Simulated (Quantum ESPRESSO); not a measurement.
Quantum ESPRESSO run on Al₂Se₃O₁₂ (R-3, 34 atoms in the cell): self-consistent single point.

Method of the run: PBEsol, GBRV 1.5 ultrasoft (PBESOL) pseudopotentials (plane waves; Quantum ESPRESSO).

The change in words: lattice scaled by 0.97; ecutwfc: 40 Ry → 24 Ry; ecutrho: 200 Ry → 120 Ry. Reference geometry:
```
CELL_PARAMETERS angstrom
      4.24131     2.44872     7.55873
     -4.24131     2.44872     7.55873
      0.00000    -4.89745     7.55873
ATOMIC_POSITIONS crystal
  Al 0.35184 0.35184 0.35184
  Al 0.64816 0.64816 0.64816
  Al 0.14169 0.14169 0.14169
  Al 0.85831 0.85831 0.85831
  Se 0.03333 0.75146 0.46195
  Se 0.96667 0.24854 0.53805
  Se 0.46195 0.03333 0.75146
  Se 0.53805 0.96667 0.24854
  Se 0.75146 0.46195 0.03333
  Se 0.24854 0.53805 0.96667
  O  0.18572 0.52447 0.49059
  O  0.81428 0.47553 0.50941
  O  0.49059 0.18572 0.52447
  O  0.50941 0.81428 0.47553
  O  0.52447 0.49059 0.18572
  O  0.47553 0.50941 0.81428
  O  0.12272 0.89702 0.24443
  O  0.87728 0.10298 0.75557
  O  0.24443 0.12272 0.89702
  O  0.75557 0.87728 0.10298
  O  0.89702 0.24443 0.12272
  O  0.10298 0.75557 0.87728
  O  0.01119 0.79944 0.62928
  O  0.98881 0.20056 0.37072
  O  0.62928 0.01119 0.79944
  O  0.37072 0.98881 0.20056
  O  0.79944 0.62928 0.01119
  O  0.20056 0.37072 0.98881
  O  0.48157 0.81841 0.78986
  O  0.51843 0.18159 0.21014
  O  0.78986 0.48157 0.81841
  O  0.21014 0.51843 0.18159
  O  0.81841 0.78986 0.48157
  O  0.18159 0.21014 0.51843
```

Reference input (self-consistent single point, DFT, PBEsol, plane waves, GBRV 1.5 ultrasoft (PBESOL) pseudopotentials): ecutwfc = 40 Ry; ecutrho = 200 Ry; occupations = fixed; potentials = {Al: al_pbesol_v1.uspp.F.UPF, Se: se_pbesol_v1.uspp.F.UPF, O: o_pbesol_v1.2.uspp.F.UPF}; K_POINTS = automatic 3 3 3 0 0 0; nbnd = 100; conv_thr = 1e-08 Ry; mixing_beta = 0.4. This run's input differs from it in these lines:

```diff
@@ -12,4 +12,4 @@
  ntyp = 3,
- ecutwfc = 40,
- ecutrho = 200,
+ ecutwfc = 24,
+ ecutrho = 120,
  occupations = 'fixed',
@@ -26,5 +26,5 @@
 CELL_PARAMETERS angstrom
-   4.24131311     2.44872327     7.55873200
-  -4.24131311     2.44872327     7.55873200
-   0.00000000    -4.89744654     7.55873200
+   4.11407394     2.37526170     7.33197000
+  -4.11407394     2.37526170     7.33197000
+   0.00000000    -4.75052340     7.33197000
 ATOMIC_POSITIONS crystal
```

Log, with long lists cut:

```
     Self-consistent Calculation

     iteration #  1     ecut=    24.00 Ry     beta= 0.40

     total energy              =   -1056.06447069 Ry
     estimated scf accuracy    <       8.52605717 Ry

     iteration #  2     ecut=    24.00 Ry     beta= 0.40

     total energy              =   -1058.04128447 Ry
     estimated scf accuracy    <       0.36154098 Ry

     iteration #  3     ecut=    24.00 Ry     beta= 0.40

     total energy              =   -1058.03403438 Ry
     estimated scf accuracy    <       0.09779185 Ry

   [... 7 blocks of this kind left out ...]

     iteration # 11     ecut=    24.00 Ry     beta= 0.40

     total energy              =   -1058.04492475 Ry
     estimated scf accuracy    <       0.00000149 Ry

     iteration # 12     ecut=    24.00 Ry     beta= 0.40
     End of self-consistent calculation

     highest occupied, lowest unoccupied level (ev):     2.8863    6.6989

!    total energy              =   -1058.04492516 Ry
     estimated scf accuracy    <          2.2E-09 Ry

     convergence has been achieved in  12 iterations

     Forces acting on atoms (cartesian axes, Ry/au):

     atom    1 type  1   force =     0.00000000    0.00000000   -0.00167041
     atom    2 type  1   force =     0.00000000    0.00000000    0.00167041
     atom    3 type  1   force =     0.00000000    0.00000000    0.00462959
     atom    4 type  1   force =     0.00000000    0.00000000   -0.00462959
     atom    5 type  2   force =    -0.00084881   -0.00582995   -0.00368007
   [... 25 lines left out ...]
     atom   31 type  3   force =     0.01191017    0.01800241   -0.01704755
   [... lines left out ...]

     Total force =     0.134384     Total SCF correction =     0.000113

          total   stress  (Ry/bohr**3)                   (kbar)     P=     -342.44
  -0.00231971  -0.00000000   0.00000000         -341.24       -0.00        0.00
   0.00000000  -0.00231971   0.00000000            0.00     -341.24        0.00
   0.00000000   0.00000000  -0.00234406            0.00        0.00     -344.82

   JOB DONE.
```

The run converged in 12 iterations. Against the reference run the free energy goes up by 683 meV/atom, the pressure goes from -6.42 to -34.24 GPa, the largest force goes from 0.645 to 0.779 eV/Å and the gap on the mesh goes from 2.915 to 3.813 eV. These differences mix the compression with the error of a basis that is too small at 24 Ry. Compression by itself would raise the pressure; its fall here is an artefact of the low cutoff (Pulay stress), and most of the energy rise is also basis error, so neither is a response of the material.

The starting cell comes from a database of computed structures (which also holds hypothetical and non-ambient phases and stackings), without a prior relaxation at this level. Its lattice was rescaled by a random factor within 2.5 % of one. For this run, on top of that: lattice scaled by 0.97.

Cost on one core of a shared machine: roughly 2 min.
